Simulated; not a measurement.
Take SiO₂ in the CdI2 type structure (space group P-3m1, No. 164) as the base.

```cif
data_O2Si
_chemical_formula_sum 'Si1 O2'
_space_group_name_H-M_alt 'P 1'
_space_group_IT_number 1
_cell_length_a 2.67027
_cell_length_b 2.67027
_cell_length_c 4.54229
_cell_angle_alpha 90.000
_cell_angle_beta 90.000
_cell_angle_gamma 120.000
loop_
_space_group_symop_operation_xyz
  'x, y, z'
loop_
_atom_site_label
_atom_site_type_symbol
_atom_site_fract_x
_atom_site_fract_y
_atom_site_fract_z
_atom_site_occupancy
Si1 Si 0.00000 0.00000 0.00000 1
O1 O 0.66667 0.33333 0.19876 1
O2 O 0.33333 0.66667 0.80124 1
```

The other end (x = 1) is SnO₂ in the CdI2 type structure (space group P-3m1, No. 164): 13.17 Å³/atom, gap 2.52 eV.

The values are results of r2SCAN+rVV10, no spin-orbit coupling, not measurements.

The change: Sn replaces 33.3 % of the Si, ordered in a cell of 9 atoms (starting symmetry C2/m) and fully relaxed.

Tabulated Pauling electronegativity and covalent radius: Si 1.90, 1.11 Å; Sn 1.96, 1.39 Å.

Starting cell:

```
SnSi2O6
1.0
   -2.78630     0.00000     0.00000
    1.39315    -2.41301    -4.73966
    0.00000    -4.82601     4.73966
Si Sn O
2 1 6
Direct
  0.00000   0.00000   0.00000
  0.33333   0.66667   0.66667
  0.66667   0.33333   0.33333
  0.37819   0.75638   0.95514
  0.71153   0.42305   0.62181
  0.04486   0.08972   0.28847
  0.62181   0.24362   0.04486
  0.95514   0.91028   0.71153
  0.28847   0.57695   0.37819
```

Question: What does the calculation give for the gap character and bowing parameter b of this ordering after the change?

Answer: The gap character (in this cell's own zone, which can be folded) amounts to indirect, D₂–A (80 % along) → Γ; the bowing parameter b of this ordering, from Eg = (1−x)Eg(0) + x Eg(1) − b x(1−x), is 8.0 eV.

These are small ordered cells, not random alloys; other orderings at the same x differ. No symmetry-breaking start was tried, so stability is untested. Labels are those of the standard path for the cell's own space group.
